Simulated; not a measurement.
A 16-atom cell of (Al,Ga)P started in the zinc blende structure, site fractions Al 0.750, Ga 0.250, short-range order -0.11 among the nearest mixed sites of the first mixed sublattice (0 is random, a negative value favours unlike neighbours), space group Amm2 at the end, an ordered arrangement that its symmetry holds. The mixed sublattice has 8 sites.

The mixing enthalpy is taken against the end members in the zinc blende type, relaxed in the same cell and mesh.

Values marked by level come from PBE (plane waves to 420 eV, PAW); HSE06 (plane waves to 420 eV, PAW). Geometries and values that name no level are of the first. Spin–orbit coupling is left out; PBE gaps are too small against experiment. Its k-point mesh 4×4×4, Fermi–Dirac width 0.01 eV. HSE06 ran on meshes of its own (3×3×3); its edges and gaps are taken over the mesh and over extra points off it, mostly where PBE has its edges.

```json
[
 {"cell": "AlP", "energy at zero smearing (eV)": "-10355.546"},
 {"cell": "GaP", "energy at zero smearing (eV)": "-36316.459"},
 {"cell": "Al3GaP4", "energy at zero smearing (eV)": "-16845.745"}
]
```

Q: Work out the mixing enthalpy per mixed site and the interaction parameter Ω of a regular solution.

A: With x = 2/8 of the second end member, ΔH = [-16845.745 − 6/8 × (-10355.546) − 2/8 × (-36316.459)] / 8 = 3.7 meV against the separate end members. Ω = ΔH / x(1 − x) = 20 meV.
